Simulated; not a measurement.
Band offset of AlP/GaP (001) on AlP by the potential line-up, from a (001) superlattice of 12 double layers of AlP and 4 of GaP (both in the zinc blende type), in-plane lattice that of AlP; the cell holds Al12P16Ga4. Offsets are the edge of GaP less that of AlP.

Values marked by level come from PBE (plane waves to 420 eV, PAW); HSE06 (plane waves to 420 eV, PAW). Geometries and values that name no level are of the first. Scalar-relativistic, without spin–orbit coupling; PBE gaps are too small against experiment. Its k-point mesh 6×6×1, Fermi–Dirac width 0.01 eV. HSE06 ran on meshes of its own (5×5×4); its edges and gaps are taken over the mesh and over extra points off it, mostly where PBE has its edges.

```tsv
quantity (eV)	AlP	GaP
valence edge over the bulk's mean potential (HSE06)	2.187	2.930
conduction edge over the same (HSE06)	4.504	5.255
```

In the superlattice the mean electrostatic potential energy in GaP lies -0.212 eV against that in AlP (PBE).

Q: Work out the offsets and the type of alignment.

A: Valence: 2.930 − (2.187) + (-0.212) = +0.53 eV. Conduction: 5.255 − (4.504) + (-0.212) = +0.54 eV. The junction is type II (staggered).
